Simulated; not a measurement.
# Converging the k-point mesh: the (001) slab of TiN (cut from a parent of space group no. 225; 8 atoms in the cell)

```xyz
8
Lattice="3.0131 0.0000 0.0000 -3.0131 3.0131 0.0000 0.0000 0.0000 20.3918" Properties=species:S:1:pos:R:3 pbc="T T T"
N      1.5066     1.5066     9.1306
N      0.0000     0.0000     7.0000
N      1.5066     1.5066    13.3918
N      0.0000     0.0000    11.2612
Ti     0.0000     0.0000     9.1306
Ti     1.5066     1.5066     7.0000
Ti     0.0000     0.0000    13.3918
Ti     1.5066     1.5066    11.2612
```

Level of theory: PBEsol, default PAW files made with PBE (plane waves).

Base settings: basis.ecutwfc = 30.9 Ry; kpoints.mp_grid.grid = 12 12 1; hamiltonian.xc = pbesol; hamiltonian.pseudopotentials = {kind: paw} (the program's default PAW files); scf.occupations.method = fermi_dirac; scf.occupations.width = 0.0073 Ry.

Only quantities that move along the ladder and can be compared are tabulated.

The count of work is k-points × plane waves × bands × iterations; it is no time. Core times come from one kind of shared machine, to one figure; runs under 30 s give none.

The starting cell has typed, rounded lattice constants, without a prior relaxation at this level. The slab is cut from that crystal, and its faces are unrelaxed. Its lattice was rescaled by up to half a per cent. Spin polarisation is off, so a magnetic state, if there is one, cannot be reached. In the base run, forces exceed 1 eV/Å.

Steps (kpoints.mp_grid.grid): 3 3 1; 4 4 1; 5 5 1; 6 6 1; 7 7 1; 8 8 1; 10 10 1; 11 11 1; 12 12 1; 13 13 1; 15 15 1; 18 18 1; 21 21 1; 24 24 1; 29 29 1; 34 34 1; 39 39 1.

### Question
What is the coarsest kpoints.mp_grid.grid that holds the free energy within 1 meV/atom of the last step, with all finer ones?

### Answer
8 8 1, at 0.071 of the last step's count of work; the step before is off by 2.0 meV/atom.

### Question
What is the coarsest kpoints.mp_grid.grid that holds the forces within 0.005 eV/Å of the last step, with all finer ones?

### Answer
18 18 1, at 0.26 of the last step's count of work and about 0.4 of the last step's time; the step before is off by 0.007 eV/Å.

```tsv
kpoints.mp_grid.grid	free energy less the last step's (meV/atom)	largest difference of a force vector from the last step's (eV/Å)	count of work / last	core time / last (rough)
3 3 1	20.15	0.383	0.014	–
4 4 1	5.78	0.149	0.029	–
5 5 1	-2.53	0.080	0.032	–
6 6 1	-0.23	0.077	0.054	–
7 7 1	-1.95	0.029	0.048	–
8 8 1	0.42	0.020	0.071	–
10 10 1	-0.45	0.020	0.10	–
11 11 1	0.51	0.010	0.10	–
12 12 1	0.18	0.017	0.13	–
13 13 1	-0.23	0.009	0.13	–
15 15 1	0.04	0.007	0.17	–
18 18 1	-0.01	0.001	0.26	0.4
21 21 1	0.00	0.001	0.31	0.4
24 24 1	0.00	0.000	0.43	0.5
29 29 1	0.00	0.000	0.57	0.6
34 34 1	0.00	0.000	0.81	1
39 39 1	0.00	0.000	1.0	1
```

Keys are those of the program.
